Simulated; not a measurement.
Base system: Al2Cu (space group I4/mcm, No. 140; a = 6.060 Å, c = 4.875 Å). Axes: x, y, z lie along a, b, c of the conventional cell.

Computed with PBE/PAW, no spin-orbit coupling.

Modification: tensor shear ε_xz = −1.42 % (engineering shear γ = -0.0284); the atoms relax in the strained cell.

Problem. What happens to the energy relative to the base?

Solution. The energy grows by 1.3 meV/atom.

Problem. What happens to the largest internal atomic displacement?

Solution. The largest internal atomic displacement is 0.016 Å.

Without a gap, meshes like the base's 12×12×12 leave anisotropic stresses uncertain by several tenths of a GPa, and small strain energies with them. Stability against distortions was not tested. All final runs are without spin polarisation.
